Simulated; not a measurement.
Input:

```
Li2Se
1.0
    0.01712     3.00315     3.00315
    3.00315     0.01712     3.00315
    3.02027     3.02027     0.00000
Li Se
2 1
Cartesian
  1.51013   1.51013   1.49627
  4.53040   4.53040   4.51003
  0.00000   0.00000   0.00000
```

No spin polarisation.

Level of theory: PBE/PAW, no SOC. Settings: 10×10×10 k-points, 0.05 eV Fermi–Dirac smearing.

Estimate the pressure (mean of the normal stresses, compression positive).

0.00 GPa.

Predict the band gap.

2.96 eV.

The cells carry an imposed strain or load. Stability against distortions was not tested. The cell was made from Li₂Se in the anti-fluorite structure (space group Fm-3m, No. 225) by this change: tensor shear ε_xy = +0.57 %.
